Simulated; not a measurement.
Results of PBE (PAW) for NaOH (Cmcm, No. 63; cell taken from a computed entry).

Settings: plane-wave cutoff 500 eV, scalar-relativistic PAW data made under PBE.

Computed at the level's own relaxed cell.

Predict the equilibrium volume per atom.


- equilibrium volume per atom: 11.37 Å³/atom

Note: the relaxation could not lower the start's symmetry, so the cell can be a saddle point above a distorted one.

Computed values are for the static lattice.

Computing time: about 2.9 core-minutes (a rough figure).

The program is a code for electronic structure.
